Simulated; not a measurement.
Base system: BeSe in the zinc blende structure (space group F-43m, No. 216; a = 5.178 Å). Axes: x, y, z lie along the cube axes.

Level of theory: PBE, PAW, cutoff 420 eV, no spin-orbit coupling.

For the base:

Electron mass: 0.90 mₑ along k, 0.27 mₑ across (at X)
Band gap: 2.67 eV
Valence-band top at Γ: 0.00, 0.00, 0.00 eV

Now apply this change: the cell is compressed by 2.00 % along z with no lateral relaxation; the atoms relax in the strained cell.

Question: What does the calculation give for the electron mass after the change?

Answer: The electron mass changes from 0.90 mₑ along k, 0.27 mₑ across (at X) to 0.86 mₑ along k, 0.27 mₑ across (at X).

Question: What happens to the band gap?

Answer: The band gap falls by 0.20 eV (2.67 eV → 2.47 eV).

Question: What happens to the valence-band top at Γ?

Answer: The valence-band top at Γ (three highest levels, from the VBM) becomes 0.00, -0.11, -0.11 eV (base: 0.00, 0.00, 0.00 eV).

Masses are band curvatures over ±0.01 Å⁻¹ around the edge. Along k means along the line from Γ to the band edge. No phonon test of stability was made.
